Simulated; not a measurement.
Start of a relaxation of (InP)7/(CdS)7 wurtzite (11-20) superlattice on InP (InP held in this type, which need not be the stable form):

```
CELL_PARAMETERS angstrom
      7.28555     0.00000     0.00000
      0.00000     6.90156     0.00000
      0.00000     0.00000    29.46354
ATOMIC_POSITIONS crystal
  In 0.00000 0.00000 0.00000
  P  0.00000 0.37600 0.00000
  In 0.66667 0.50000 0.00000
  P  0.66667 0.87600 0.00000
  In 0.50000 0.00000 0.07141
  P  0.50000 0.37600 0.07141
  In 0.16667 0.50000 0.07141
  P  0.16667 0.87600 0.07141
  In 0.00000 0.00000 0.14281
  P  0.00000 0.37600 0.14281
  In 0.66667 0.50000 0.14281
  P  0.66667 0.87600 0.14281
  In 0.50000 0.00000 0.21422
  P  0.50000 0.37600 0.21422
  In 0.16667 0.50000 0.21422
  P  0.16667 0.87600 0.21422
  In 0.00000 0.00000 0.28562
  P  0.00000 0.37600 0.28562
  In 0.66667 0.50000 0.28562
  P  0.66667 0.87600 0.28562
  In 0.50000 0.00000 0.35703
  P  0.50000 0.37600 0.35703
  In 0.16667 0.50000 0.35703
  P  0.16667 0.87600 0.35703
  In 0.00000 0.00000 0.42843
  P  0.00000 0.37600 0.42843
  In 0.66667 0.50000 0.42843
  P  0.66667 0.87600 0.42843
  Cd 0.50000 0.00000 0.49986
  S  0.50000 0.37600 0.49986
  Cd 0.16667 0.50000 0.49986
  S  0.16667 0.87600 0.49986
  Cd 0.00000 0.00000 0.57131
  S  0.00000 0.37600 0.57131
  Cd 0.66667 0.50000 0.57131
  S  0.66667 0.87600 0.57131
  Cd 0.50000 0.00000 0.64276
  S  0.50000 0.37600 0.64276
  Cd 0.16667 0.50000 0.64276
  S  0.16667 0.87600 0.64276
  Cd 0.00000 0.00000 0.71422
  S  0.00000 0.37600 0.71422
  Cd 0.66667 0.50000 0.71422
  S  0.66667 0.87600 0.71422
  Cd 0.50000 0.00000 0.78567
  S  0.50000 0.37600 0.78567
  Cd 0.16667 0.50000 0.78567
  S  0.16667 0.87600 0.78567
  Cd 0.00000 0.00000 0.85712
  S  0.00000 0.37600 0.85712
  Cd 0.66667 0.50000 0.85712
  S  0.66667 0.87600 0.85712
  Cd 0.50000 0.00000 0.92857
  S  0.50000 0.37600 0.92857
  Cd 0.16667 0.50000 0.92857
  S  0.16667 0.87600 0.92857
```

Computed with PBE (plane waves to 420 eV, PAW). No spin–orbit coupling. Its k-point mesh 4×4×1, Fermi–Dirac width 0.01 eV.

Held fixed: cell quantities a, b, angles; free forces relaxed under 0.02 eV/Å.

Problem. What does it relax into, and how much energy is released?

Solution. The energy falls by 0.132 eV, and the end has space group Pmc2_1, which the start had and the run cannot lower.

```
CELL_PARAMETERS angstrom
      7.28555     0.00000     0.00000
      0.00000     6.90156     0.00000
      0.00000     0.00000    29.34098
ATOMIC_POSITIONS crystal
  In 0.99593 0.99644 0.00115
  P  0.99950 0.36774 0.99871
  In 0.67073 0.49644 0.00115
  P  0.66717 0.86774 0.99871
  In 0.50421 0.98906 0.07074
  P  0.49632 0.36410 0.07070
  In 0.16246 0.48906 0.07074
  P  0.17035 0.86410 0.07070
  In 0.00166 0.98968 0.14238
  P  0.99839 0.36444 0.14272
  In 0.66501 0.48968 0.14238
  P  0.66827 0.86444 0.14272
  In 0.50120 0.98996 0.21422
  P  0.49874 0.36466 0.21422
  In 0.16547 0.48996 0.21422
  P  0.16793 0.86466 0.21422
  In 0.00166 0.98968 0.28605
  P  0.99839 0.36444 0.28571
  In 0.66501 0.48968 0.28605
  P  0.66827 0.86444 0.28571
  In 0.50421 0.98906 0.35769
  P  0.49632 0.36410 0.35773
  In 0.16246 0.48906 0.35769
  P  0.17035 0.86410 0.35773
  In 0.99593 0.99644 0.42729
  P  0.99950 0.36774 0.42972
  In 0.67073 0.49644 0.42729
  P  0.66717 0.86774 0.42972
  Cd 0.50236 0.00410 0.49912
  S  0.50334 0.38306 0.50039
  Cd 0.16430 0.50410 0.49912
  S  0.16332 0.88306 0.50039
  Cd 0.99537 0.01246 0.57199
  S  0.00260 0.38585 0.57232
  Cd 0.67129 0.51246 0.57199
  S  0.66407 0.88585 0.57232
  Cd 0.49797 0.01243 0.64335
  S  0.50076 0.38643 0.64285
  Cd 0.16870 0.51243 0.64335
  S  0.16591 0.88643 0.64285
  Cd 0.99891 0.01181 0.71422
  S  0.00003 0.38599 0.71422
  Cd 0.66776 0.51181 0.71422
  S  0.66664 0.88599 0.71422
  Cd 0.49797 0.01243 0.78508
  S  0.50076 0.38643 0.78558
  Cd 0.16870 0.51243 0.78508
  S  0.16591 0.88643 0.78558
  Cd 0.99537 0.01246 0.85644
  S  0.00260 0.38585 0.85611
  Cd 0.67129 0.51246 0.85644
  S  0.66407 0.88585 0.85611
  Cd 0.50236 0.00410 0.92931
  S  0.50334 0.38306 0.92804
  Cd 0.16430 0.50410 0.92931
  S  0.16332 0.88306 0.92804
```
